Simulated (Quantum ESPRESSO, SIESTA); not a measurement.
A Quantum ESPRESSO input for a self-consistent single point of Y₂C (P1, 3 atoms in the cell) (DFT, LDA (PZ), plane waves, GBRV 1.5 ultrasoft (LDA) pseudopotentials):

```fortran
&control
    calculation = 'scf',
    prefix = 'scf',
    outdir = './out',
    pseudo_dir = './',
    tprnfor = .true.,
    tstress = .true.,
/
&system
    ibrav = 0,
    nat = 3,
    ntyp = 2,
    ecutwfc = 40,
    ecutrho = 320,
    occupations = 'smearing',
    smearing = 'gaussian',
    degauss = 0.019992,
/
&electrons
    conv_thr = 1e-10,
/
ATOMIC_SPECIES
Y     88.9058  y_lda_v1.4.uspp.F.UPF
C     12.0110  c_lda_v1.2.uspp.F.UPF
ATOMIC_POSITIONS angstrom
Y     0.0592674402    0.0851198387   13.6032843705
Y     0.0446614609    0.0467287515    4.7697379954
C    -0.1039289010   -0.1318465000   -0.0222594828
K_POINTS automatic
6 6 6  0 0 0
CELL_PARAMETERS angstrom
   1.8101350000     1.0450820000     6.1169230000
  -1.8101350000     1.0450820000     6.1169230000
   0.0000000000    -2.0901640000     6.1169230000
```

Task: Translate this input to SIESTA.

Result: One input that does it (others would too):

```
# files in the folder: Y.psml C.psml (PseudoDojo LDA standard)
SystemName  Y2C
SystemLabel y2c

NumberOfAtoms                3
NumberOfSpecies              2
%block ChemicalSpeciesLabel
  1 39 Y
  2 6 C
%endblock ChemicalSpeciesLabel
LatticeConstant              1.0 Ang
%block LatticeVectors
     1.810135000    1.045082000    6.116923000
    -1.810135000    1.045082000    6.116923000
     0.000000000   -2.090164000    6.116923000
%endblock LatticeVectors
AtomicCoordinatesFormat      Fractional
%block AtomicCoordinatesAndAtomicSpecies
     0.771238000    0.738496000    0.714143000  1
     0.279709000    0.255036000    0.245016000  1
    -0.050947000    0.006468000    0.040840000  2
%endblock AtomicCoordinatesAndAtomicSpecies

XC.functional                LDA
XC.authors                   PW92
PAO.BasisSize                TZP
PAO.EnergyShift              0.01 Ry
MeshCutoff                   350 Ry
%block kgrid.MonkhorstPack
    6   0   0  0.0
    0   6   0  0.0
    0   0   6  0.0
%endblock kgrid.MonkhorstPack
OccupationFunction           MP
OccupationMPOrder            0
ElectronicTemperature        272.0 meV

MaxSCFIterations             150
SCF.Mixer.Method             Pulay
SCF.Mixer.Weight             0.2
SCF.Mixer.History            6
SCF.DM.Tolerance             1.0E-04
Diag.ParallelOverK           true
WriteForces                  true
```

Basis settings and potentials, where a program has them, do not carry over. This input uses DFT, LDA PW92, numerical atomic orbitals TZP, PseudoDojo LDA standard norm-conserving potentials (rewritten from UPF to PSML). LDA parametrisations can differ slightly between programs.

The starting cell comes from a database of computed structures (which also holds hypothetical and non-ambient phases and stackings), without a prior relaxation at this level. Its atoms were displaced at random from the sites of space group no. 166.
